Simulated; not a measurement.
Consider a (001) superlattice of 6 double layers of GaN and 6 of ZnO (both in the zinc blende type), in-plane lattice that of GaN; at each interface one plane holds the two anions half and half, in a c2x2 pattern; the cell holds O24N24Ga24Zn24 (GaN and ZnO held in this type, which need not be the stable form). Offsets are the edge of ZnO less that of GaN.

Values marked by level come from PBE (plane waves to 420 eV, PAW); HSE06 (plane waves to 420 eV, PAW). Geometries and values that name no level are of the first. Scalar-relativistic, without spin–orbit coupling; PBE gaps are too small against experiment. Its k-point mesh 4×4×1, Fermi–Dirac width 0.01 eV. HSE06 ran on meshes of its own (6×6×5, 6×6×4); its edges and gaps are taken over the mesh and over extra points off it, mostly where PBE has its edges.

Question: Predict its period, gap and band alignment.

Answer: 
- period: 27.85 Å
- in-plane lattice vector: 6.433 Å
- strain of bulk ZnO held on this lattice, in plane and along the normal: -1.51 %, then +2.17 %
- PBE gap of the superlattice over the mesh and listed points off it: 0.83 eV
- valence offset, ZnO less GaN (PBE): +0.03 eV
- valence offset, ZnO less GaN (HSE06 edges on the PBE line-up): -0.41 eV
